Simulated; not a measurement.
By hand: reaction energy

Consider the reaction energy. Reaction: Pb (fcc) + 1/2 O2 (gas) + H2O (gas) → PbH2O2 (P-3m1). A negative value means that the right-hand side lies lower.

PbH2O2 (P-3m1), 5 atoms in the cell; this is a structure built by hand that this text hasn't matched to a measured one. Conventional cell: a = b = 4.0236 Å, c = 4.7844 Å, α = β = 90.00°, γ = 120.00°.

Method: PAW, neutral cells at 0 K with nuclei at rest, on structures from PBE+D3(BJ). The program runs with its default PAW set. Other levels take these structures. The lattices are those relaxed with PBE+D3(BJ), so at other levels the solids can be strained, which adds to the spread. The runs are scalar-relativistic, without spin-orbit coupling.

Total energies of the cells in eV, at zero smearing width. They compare only within one column; the weights balance every element.

| cell | atoms | weight | r2SCAN+D4 | RPBE |
|---|---|---|---|---|
| PbH2O2 (P-3m1) | 5 | +2 | -13090.16898 | -13092.12822 |
| Pb (fcc) | 1 | −2 | -11920.99146 | -11921.63707 |
| O2 (gas) | 2 | −1 | -1131.96199 | -1133.88935 |
| H2O (gas) | 3 | −2 | -600.36588 | -601.38341 |

r2SCAN+D4: 2 × (-13090.16898) − 2 × (-11920.99146) − (-1131.96199) − 2 × (-600.36588) = -5.661 eV; dividing by 2 gives -2.83 eV.

RPBE: 2 × (-13092.12822) − 2 × (-11921.63707) − (-1133.88935) − 2 × (-601.38341) = -4.326 eV; dividing by 2 gives -2.16 eV.

What follows from the r2SCAN+D4 value: Per mole of the reaction as written, -2.831 eV × 96.485 = -273.1 kJ.
